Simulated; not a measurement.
This input is the reference run, ZrO2 (space group P4_2/nmc, No. 137), computed with PBEsol, no spin-orbit coupling:

Input:
```yaml
crystal:
  lattice:
    - [3.5844480503, 0, 0]
    - [0, 3.5844480503, 0]
    - [0, 0, 5.1771407142]
  atoms:
    - { symbol: Zr, position: [0, 0, 0] }
    - { symbol: Zr, position: [0.5, 0.5, 0.5] }
    - { symbol: O, position: [0, 0.5, 0.2014699908] }
    - { symbol: O, position: [0, 0.5, 0.7014699908] }
    - { symbol: O, position: [0.5, 0, 0.2985300092] }
    - { symbol: O, position: [0.5, 0, 0.7985300092] }
basis: { ecutwfc: 420, ecutrho_ratio: 4, xc_grid: 2, fft_grid_basis: typed }
kpoints: { mp_grid: { grid: [13, 13, 9] } }
hamiltonian:
  xc: pbesol
  dispersion: none
  pseudopotentials: { kind: paw }
scf: { occupations: { method: fermi_dirac, width: 0.0259 }, convergence: { dr2_threshold: 0.0000000006 } }
output: { forces: true, stress: true }
checkpoint: { write: state.ck, write_every: 1000 }
```

Problem. Write the input for this change: 0.133 electrons added to each cell, a density of 2.0×10^21 cm⁻³, with a uniform compensating background and a 300 K Fermi–Dirac width, the atoms relaxed at fixed cell.

Solution. 
Input:
```yaml
crystal:
  lattice:
    - [3.5844480503, 0, 0]
    - [0, 3.5844480503, 0]
    - [0, 0, 5.1771407142]
  atoms:
    - { symbol: Zr, position: [0, 0, 0] }
    - { symbol: Zr, position: [0.5, 0.5, 0.5] }
    - { symbol: O, position: [0, 0.5, 0.2014699908] }
    - { symbol: O, position: [0, 0.5, 0.7014699908] }
    - { symbol: O, position: [0.5, 0, 0.2985300092] }
    - { symbol: O, position: [0.5, 0, 0.7985300092] }
basis: { ecutwfc: 420, ecutrho_ratio: 4, xc_grid: 2, fft_grid_basis: typed }
kpoints: { mp_grid: { grid: [13, 13, 9] } }
hamiltonian:
  xc: pbesol
  dispersion: none
  pseudopotentials: { kind: paw }
total_charge: -0.133035
scf: { occupations: { method: fermi_dirac, width: 0.0259 }, convergence: { dr2_threshold: 0.0000000006 } }
relax: { f_tol: 0.005, max_steps: 30 }
output: { forces: true, stress: true }
checkpoint: { write: state.ck, write_every: 1000 }
```
This is the input that was run.

Charged cell with a jellium background: band edges are those of the host's band count, energies are not comparable with the neutral cell, and many-body gap narrowing is missing. Stability against distortions was not tested. This is not the structure that ZrO2 has at room temperature and ambient pressure.
